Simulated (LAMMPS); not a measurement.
Consider a symmetric tilt boundary about [001] in C (diamond structure), boundary plane (410) of one grain on (4-10) of the other (0 K).

All values are model results, not measurements: classical force field (static), pair style tersoff, file SiC_1994.tersoff, run in LAMMPS.

Starting crystal:

```cif
data_C8
_chemical_formula_sum 'C8'
_space_group_name_H-M_alt 'Fd-3m :1'
_space_group_IT_number 227
_space_group_name_Hall 'F 4d 2 3 -1d'
_cell_length_a 3.55629
_cell_length_b 3.55629
_cell_length_c 3.55629
_cell_angle_alpha 90.000
_cell_angle_beta 90.000
_cell_angle_gamma 90.000
loop_
_atom_site_label
_atom_site_type_symbol
_atom_site_symmetry_multiplicity
_atom_site_Wyckoff_symbol
_atom_site_fract_x
_atom_site_fract_y
_atom_site_fract_z
_atom_site_occupancy
C1 C 8 b 0.50000 0.50000 0.50000 1
```

Task: Estimate the excess volume, the boundary energy (lowest found) for this model.

Result: excess volume: 0.09 Å; boundary energy (lowest found): 5.31 J/m².
